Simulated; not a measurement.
Start of a relaxation of Zr-slab on WSe2 (a run towards one local minimum of the spacing) (WSe2 trigonal-prismatic (1H); facing atoms over hollows or bridges; layers strained to one cell):

```yaml
crystal:
  lattice:
    - [3.28548, 0.00000, 0.00000]
    - [-1.64274, 2.84531, 0.00000]
    - [0.00000, 0.00000, 31.94000]
  atoms:
    - { symbol: Se, position: [0.66667, 0.33333, 0.28178] }
    - { symbol: W, position: [0.33333, 0.66667, 0.33438] }
    - { symbol: Se, position: [0.66667, 0.33333, 0.38698] }
    - { symbol: Zr, position: [0.00000, 0.00000, 0.47777] }
    - { symbol: Zr, position: [0.66667, 0.33333, 0.55792] }
    - { symbol: Zr, position: [0.00000, 0.00000, 0.63807] }
    - { symbol: Zr, position: [0.66667, 0.33333, 0.71822] }
```

These are PBE+D3(BJ) (plane waves to 420 eV, PAW) values and carry that method's errors. Spin–orbit coupling is left out. Its k-point mesh 15×15×1, Fermi–Dirac width 0.05 eV. A dipole correction is on.

Held fixed: the whole cell; x and y of atoms 6, 7 are held; free forces relaxed under 0.012 eV/Å.

Task: What does it relax into, and how much energy is released?

Result: The energy falls by 0.300 eV, and the end has space group P3m1, which the start had and the run cannot lower; the largest move of an atom within the cell is 0.447 Å (Se3).

```yaml
crystal:
  lattice:
    - [3.28548, 0.00000, 0.00000]
    - [-1.64274, 2.84531, 0.00000]
    - [0.00000, 0.00000, 31.94000]
  atoms:
    - { symbol: Se, position: [0.66667, 0.33333, 0.29228] }
    - { symbol: W, position: [0.33333, 0.66667, 0.34467] }
    - { symbol: Se, position: [0.66667, 0.33333, 0.40097] }
    - { symbol: Zr, position: [0.00000, 0.00000, 0.47374] }
    - { symbol: Zr, position: [0.66667, 0.33333, 0.54919] }
    - { symbol: Zr, position: [0.00000, 0.00000, 0.63001] }
    - { symbol: Zr, position: [0.66667, 0.33333, 0.70426] }
```
